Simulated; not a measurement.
A structure of GaS on GaS on GaS on GaS (facing atoms over hollows or bridges) off equilibrium:

```yaml
crystal:
  lattice:
    - [3.59134, 0.00000, 0.00000]
    - [-1.79567, 3.11019, 0.00000]
    - [0.00000, 0.00000, 45.86000]
  atoms:
    - { symbol: S, position: [0.66667, 0.33333, 0.19625] }
    - { symbol: Ga, position: [0.33333, 0.66667, 0.22002] }
    - { symbol: Ga, position: [0.33333, 0.66667, 0.27366] }
    - { symbol: S, position: [0.66667, 0.33333, 0.29743] }
    - { symbol: S, position: [0.00000, 0.00000, 0.36502] }
    - { symbol: Ga, position: [0.66667, 0.33333, 0.38879] }
    - { symbol: Ga, position: [0.66667, 0.33333, 0.44243] }
    - { symbol: S, position: [0.00000, 0.00000, 0.46620] }
    - { symbol: S, position: [0.33333, 0.66667, 0.53380] }
    - { symbol: Ga, position: [0.00000, 0.00000, 0.55757] }
    - { symbol: Ga, position: [0.00000, 0.00000, 0.61121] }
    - { symbol: S, position: [0.33333, 0.66667, 0.63498] }
    - { symbol: S, position: [0.66667, 0.33333, 0.70257] }
    - { symbol: Ga, position: [0.33333, 0.66667, 0.72634] }
    - { symbol: Ga, position: [0.33333, 0.66667, 0.77998] }
    - { symbol: S, position: [0.66667, 0.33333, 0.80375] }
```

Calculation: PBE+D3(BJ) (plane waves to 420 eV, PAW). Scalar-relativistic, without spin–orbit coupling. Its k-point mesh 9×9×1, Fermi–Dirac width 0.01 eV. A dipole correction is on.

Problem. What forces act on the atoms (eV/Å, in the order given)?

Solution. 
```csv
atom,Fx,Fy,Fz
S1,0.000,0.000,-0.017
Ga2,0.000,0.000,0.089
Ga3,0.000,0.000,-0.047
S4,0.000,0.000,-0.015
S5,0.000,0.000,0.015
Ga6,0.000,0.000,0.057
Ga7,0.000,0.000,-0.052
S8,0.000,0.000,-0.018
S9,0.000,0.000,0.013
Ga10,0.000,0.000,0.057
Ga11,0.000,0.000,-0.052
S12,0.000,0.000,-0.019
S13,0.000,0.000,0.010
Ga14,0.000,0.000,0.052
Ga15,0.000,0.000,-0.090
S16,0.000,0.000,0.017
```
